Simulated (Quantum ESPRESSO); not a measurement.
**Worked example: self-consistent single point of Cs (I4/mmm, 1 atom in the cell) in Quantum ESPRESSO**

Method of the run: PBEsol, PseudoDojo standard norm-conserving (PBESOL) pseudopotentials (plane waves; Quantum ESPRESSO).

The input file:

```fortran
&CONTROL
  calculation = 'scf'
  prefix = 'cs'
  outdir = './tmp/'
  pseudo_dir = './'
  tprnfor = .true.
  tstress = .true.
/
&SYSTEM
  ibrav = 0
  nat = 1
  ntyp = 1
  ecutwfc = 50
  occupations = 'smearing'
  smearing = 'fd'
  degauss = 0.0073499
/
&ELECTRONS
  conv_thr = 1.0d-9
  mixing_beta = 0.5
/
ATOMIC_SPECIES
Cs   132.9055  Cs.upf
CELL_PARAMETERS {angstrom}
  -2.75007500     2.75007500     4.09724000
   2.75007500    -2.75007500     4.09724000
   2.75007500     2.75007500    -4.09724000
ATOMIC_POSITIONS {bohr}
Cs    0.00000000    0.00000000    0.00000000
K_POINTS {automatic}
6 6 6  0 0 0
```

Output, abridged:

```
     Message from routine setup:
     using ibrav=0 with symmetry is DISCOURAGED, use correct ibrav instead
     G-vector sticks info
     --------------------
     sticks:   dense  smooth     PW     G-vecs:    dense   smooth      PW
     Sum        1803    1803    581                39887    39887    7303

     bravais-lattice index     =            0
     lattice parameter (alat)  =      10.6754  a.u.
     unit-cell volume          =     836.4444 (a.u.)^3
     number of atoms/cell      =            1
     number of atomic types    =            1
     number of electrons       =         9.00
     number of Kohn-Sham states=            9
     kinetic-energy cutoff     =      50.0000  Ry
     charge density cutoff     =     200.0000  Ry
     scf convergence threshold =      1.0E-09
     mixing beta               =       0.5000
     number of iterations used =            8  plain     mixing
     Exchange-correlation= PBESOL
                           (   1   4  10   8   0   0   0)

     crystal axes: (cart. coord. in units of alat)
               a(1) = (  -0.486810   0.486810   0.725281 )
               a(2) = (   0.486810  -0.486810   0.725281 )
               a(3) = (   0.486810   0.486810  -0.725281 )

     reciprocal axes: (cart. coord. in units 2 pi/alat)
               b(1) = (  0.000000  1.027095  0.689388 )
               b(2) = (  1.027095  0.000000  0.689388 )
               b(3) = (  1.027095  1.027095  0.000000 )

     ./Cs.upf
     Pseudo is Norm-conserving + core correction, Zval =  9.0
     Using radial grid of 2384 points,  8 beta functions with:

     atomic species   valence    mass     pseudopotential
     Cs                9.00   132.90550     Cs( 1.00)

     16 Sym. Ops., with inversion, found

   Cartesian axes

     site n.     atom                  positions (alat units)
         1        Cs     tau(   1) = (   0.0000000   0.0000000   0.0000000  )

     number of k points=    30  Fermi-Dirac smearing, width (Ry)=  0.0073
                       cart. coord. in units 2pi/alat
        k(    1) = (   0.0000000   0.0000000   0.0000000), wk =   0.0092593
        k(    2) = (   0.1711825   0.1711825   0.0000000), wk =   0.0370370
        k(    3) = (   0.3423650   0.3423650   0.0000000), wk =   0.0370370
   [... 27 lines left out ...]

     Dense  grid:    39887 G-vectors     FFT dimensions: (  50,  50,  50)

     Initial potential from superposition of free atoms

     starting charge       8.9635, renormalised to       9.0000

     Self-consistent Calculation

     iteration #  1     ecut=    50.00 Ry     beta= 0.50
     Davidson diagonalization with overlap
     ethr =  1.00E-02,  avg # of iterations =  7.7

     Threshold (ethr) on eigenvalues was too large:
     Diagonalizing with lowered threshold

     Davidson diagonalization with overlap
     ethr =  1.52E-05,  avg # of iterations =  9.4

     total energy              =     -46.74202644 Ry
     estimated scf accuracy    <       0.00138388 Ry

     iteration #  2     ecut=    50.00 Ry     beta= 0.50
     Davidson diagonalization with overlap
     ethr =  1.54E-05,  avg # of iterations =  1.9

     total energy              =     -46.74216965 Ry
     estimated scf accuracy    <       0.00014656 Ry

     iteration #  3     ecut=    50.00 Ry     beta= 0.50
     Davidson diagonalization with overlap
     c_bands:  1 eigenvalues not converged
     c_bands:  1 eigenvalues not converged
     ethr =  1.63E-06,  avg # of iterations =  5.4

     total energy              =     -46.74219457 Ry
     estimated scf accuracy    <       0.00001562 Ry

     iteration #  4     ecut=    50.00 Ry     beta= 0.50
     Davidson diagonalization with overlap
     c_bands:  1 eigenvalues not converged
     ethr =  1.74E-07,  avg # of iterations =  3.3

     total energy              =     -46.74219618 Ry
     estimated scf accuracy    <       0.00000006 Ry

     iteration #  5     ecut=    50.00 Ry     beta= 0.50
     Davidson diagonalization with overlap
     ethr =  6.75E-10,  avg # of iterations =  5.7

     total energy              =     -46.74219637 Ry
     estimated scf accuracy    <          9.4E-09 Ry

     iteration #  6     ecut=    50.00 Ry     beta= 0.50
     Davidson diagonalization with overlap
     ethr =  1.05E-10,  avg # of iterations =  3.1

     End of self-consistent calculation

          k = 0.0000 0.0000 0.0000 (  4957 PWs)   bands (ev):

   -22.0402  -8.7638  -8.7623  -8.7623   0.2559   4.1760   4.3414   4.3414
     5.1299

          k = 0.1712 0.1712 0.0000 (  4987 PWs)   bands (ev):

   -22.0387  -8.7889  -8.7746  -8.7724   0.6199   3.7933   4.3538   4.4473
     4.6462

   [... 28 blocks of this kind left out ...]

     the Fermi energy is     1.8436 ev

!    total energy              =     -46.74219638 Ry
     estimated scf accuracy    <          3.5E-10 Ry
     smearing contrib. (-TS)   =      -0.00347729 Ry
     internal energy E=F+TS    =     -46.73871908 Ry

     The total energy is F=E-TS. E is the sum of the following terms:
     one-electron contribution =     -18.77998850 Ry
     hartree contribution      =      10.43697740 Ry
     xc contribution           =     -13.56696908 Ry
     ewald contribution        =     -24.82873890 Ry

     convergence has been achieved in   6 iterations

     Forces acting on atoms (cartesian axes, Ry/au):

     atom    1 type  1   force =     0.00000000    0.00000000    0.00000000

     Total force =     0.000000     Total SCF correction =     0.000000

          total   stress  (Ry/bohr**3)                   (kbar)     P=       -2.01
  -0.00001313   0.00000000  -0.00000000           -1.93        0.00       -0.00
   0.00000000  -0.00001313   0.00000000            0.00       -1.93        0.00
  -0.00000000  -0.00000000  -0.00001467           -0.00       -0.00       -2.16

   JOB DONE.
```

The run converged in 6 iterations.

The starting cell comes from a database of computed structures (which also holds hypothetical and non-ambient phases and stackings), without a prior relaxation at this level.
